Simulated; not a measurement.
## (CaO)6/(YN)6 rock salt (001) superlattice on CaO

A (001) superlattice of 6 layers of CaO and 6 of YN (both in the rock salt type), in-plane lattice that of CaO; the cell holds Ca6O6Y6N6. Offsets are the edge of YN less that of CaO.

Levels used, each named beside its values: PBE (plane waves to 420 eV, PAW); HSE06 (plane waves to 420 eV, PAW). Geometries and values that name no level are of the first. Scalar-relativistic, without spin–orbit coupling; PBE gaps are too small against experiment. Its k-point mesh 9×9×1, Fermi–Dirac width 0.01 eV. HSE06 ran on meshes of its own (5×5×1, 6×6×4); its edges and gaps are taken over the mesh and over extra points off it, mostly where PBE has its edges.

| Item | Value |
|---|---|
| period | 29.36 Å |
| in-plane lattice vector | 3.416 Å |
| strain of bulk YN held on this lattice, in plane and along the normal | -1.53 %, then +0.82 % |
| PBE gap of the superlattice over the mesh and listed points off it | 0.31 eV |
| HSE06 gap of the superlattice over the mesh and listed points off it | 1.24 eV |
| valence offset, YN less CaO (PBE) | +2.05 eV |
| conduction offset, YN less CaO (PBE) | -1.49 eV |
| alignment (PBE) | type I (straddling) |
| valence offset, YN less CaO (HSE06 edges on the PBE line-up) | +2.48 eV |
| conduction offset, YN less CaO (HSE06 edges on the PBE line-up) | -1.81 eV |
| alignment (HSE06 edges on the PBE line-up) | type I (straddling) |
| valence offset with the HSE06 line-up | +2.50 eV |
| conduction offset with the HSE06 line-up | -1.79 eV |

```yaml
crystal:
  lattice:
    - [3.41619, 0.00000, 0.00000]
    - [0.00000, 3.41619, 0.00000]
    - [0.00000, 0.00000, 29.36419]
  atoms:
    - { symbol: Ca, position: [0.00000, 0.00000, 0.00005] }
    - { symbol: O, position: [0.50000, 0.50000, 0.99941] }
    - { symbol: Ca, position: [0.50000, 0.50000, 0.08241] }
    - { symbol: O, position: [0.00000, 0.00000, 0.08258] }
    - { symbol: Ca, position: [0.00000, 0.00000, 0.16468] }
    - { symbol: O, position: [0.50000, 0.50000, 0.16462] }
    - { symbol: Ca, position: [0.50000, 0.50000, 0.24693] }
    - { symbol: O, position: [0.00000, 0.00000, 0.24698] }
    - { symbol: Ca, position: [0.00000, 0.00000, 0.32920] }
    - { symbol: O, position: [0.50000, 0.50000, 0.32903] }
    - { symbol: Ca, position: [0.50000, 0.50000, 0.41155] }
    - { symbol: O, position: [0.00000, 0.00000, 0.41220] }
    - { symbol: Y, position: [0.00000, 0.00000, 0.49559] }
    - { symbol: N, position: [0.50000, 0.50000, 0.49622] }
    - { symbol: Y, position: [0.50000, 0.50000, 0.57944] }
    - { symbol: N, position: [0.00000, 0.00000, 0.57921] }
    - { symbol: Y, position: [0.00000, 0.00000, 0.66370] }
    - { symbol: N, position: [0.50000, 0.50000, 0.66376] }
    - { symbol: Y, position: [0.50000, 0.50000, 0.74791] }
    - { symbol: N, position: [0.00000, 0.00000, 0.74785] }
    - { symbol: Y, position: [0.00000, 0.00000, 0.83216] }
    - { symbol: N, position: [0.50000, 0.50000, 0.83240] }
    - { symbol: Y, position: [0.50000, 0.50000, 0.91601] }
    - { symbol: N, position: [0.00000, 0.00000, 0.91538] }
```
